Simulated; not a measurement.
System: interstitial H in rutile GeO2 (charge state +1). Method: PBE, PAW (plane waves to 420 eV).

Settings: 72 host sites, the relaxed PBE lattice, one k-point at (0.250, 0.250, 0.250), smearing 0.01 eV, spin-restricted, no image-charge correction. Energies are static. The charge state is imposed; whether it is stable for some Fermi level was not computed. Sites that were not tried may lie lower.

Barriers: single points on a 2×2×2 k-point mesh shifted by half a step at the bands' geometries.

The step: H moves alone to another site (a rearrangement that moves the defect's centre by under 1 Å). Atoms about the jump, Cartesian Å from the middle of the jump, before and after:

```
atom     x0     y0     z0     x1     y1     z1
----  -----  -----  -----  -----  -----  -----
H1    -0.15  -0.43   0.00   0.15   0.43   0.00
O2     0.80   1.29   0.00   0.76   1.23   0.00
O3    -0.76  -1.23   0.00  -0.80  -1.29   0.00
O4    -1.41   0.88  -1.44  -1.40   0.89  -1.45
O5     1.40  -0.89  -1.45   1.41  -0.88  -1.44
O6     1.40  -0.89   1.45   1.41  -0.88   1.44
O7    -1.41   0.88   1.44  -1.40   0.89   1.45
Ge8    2.31  -0.01   0.00   2.40  -0.10   0.00
Ge9   -2.40   0.10   0.00  -2.31   0.01   0.00
Ge10  -0.01   2.25  -1.45  -0.06   2.31  -1.50
Ge11   0.06  -2.31  -1.50   0.01  -2.25  -1.45
Ge12  -0.01   2.25   1.46  -0.06   2.31   1.51
Ge13   0.06  -2.31   1.51   0.01  -2.25   1.46
O14   -0.86   3.12   0.00  -0.85   3.12   0.00
O15    0.85  -3.12   0.00   0.86  -3.12   0.00
O16    0.85   1.36  -2.90   0.84   1.38  -2.89
O17   -0.84  -1.38  -2.89  -0.85  -1.36  -2.90
O18    0.85   1.36   2.90   0.84   1.38   2.89
O19   -0.84  -1.38   2.89  -0.85  -1.36   2.90
O20    3.10   0.88  -1.45   3.11   0.87  -1.44
O21    3.10   0.88   1.46   3.11   0.87   1.44
O22   -3.11  -0.87  -1.44  -3.10  -0.88  -1.45
O23   -3.11  -0.87   1.44  -3.10  -0.88   1.46
```

Give the saddle-point geometry and the barrier.


```json
[
 {"atom": "H1", "x": "0.00", "y": "0.00", "z": "-0.01"},
 {"atom": "O2", "x": "0.67", "y": "1.09", "z": "-0.01"},
 {"atom": "O3", "x": "-0.67", "y": "-1.09", "z": "-0.01"},
 {"atom": "O4", "x": "-1.45", "y": "0.92", "z": "-1.47"},
 {"atom": "O5", "x": "1.46", "y": "-0.92", "z": "-1.47"},
 {"atom": "O6", "x": "1.46", "y": "-0.92", "z": "1.45"},
 {"atom": "O7", "x": "-1.45", "y": "0.92", "z": "1.45"},
 {"atom": "Ge8", "x": "2.36", "y": "-0.05", "z": "-0.01"},
 {"atom": "Ge9", "x": "-2.36", "y": "0.06", "z": "-0.01"},
 {"atom": "Ge10", "x": "-0.04", "y": "2.25", "z": "-1.49"},
 {"atom": "Ge11", "x": "0.05", "y": "-2.25", "z": "-1.49"},
 {"atom": "Ge12", "x": "-0.04", "y": "2.25", "z": "1.47"},
 {"atom": "Ge13", "x": "0.05", "y": "-2.25", "z": "1.47"},
 {"atom": "O14", "x": "-0.83", "y": "3.11", "z": "-0.01"},
 {"atom": "O15", "x": "0.83", "y": "-3.11", "z": "-0.01"},
 {"atom": "O16", "x": "0.83", "y": "1.35", "z": "-2.90"},
 {"atom": "O17", "x": "-0.83", "y": "-1.35", "z": "-2.90"},
 {"atom": "O18", "x": "0.83", "y": "1.35", "z": "2.89"},
 {"atom": "O19", "x": "-0.83", "y": "-1.35", "z": "2.89"},
 {"atom": "O20", "x": "3.09", "y": "0.90", "z": "-1.45"},
 {"atom": "O21", "x": "3.09", "y": "0.90", "z": "1.44"},
 {"atom": "O22", "x": "-3.08", "y": "-0.90", "z": "-1.45"},
 {"atom": "O23", "x": "-3.08", "y": "-0.90", "z": "1.44"}
]
```
It lies 0.34 eV above the start and 0.34 eV above the end. The saddle point's order was not checked, and it lies on a symmetry element of the cell, where a band can be held.
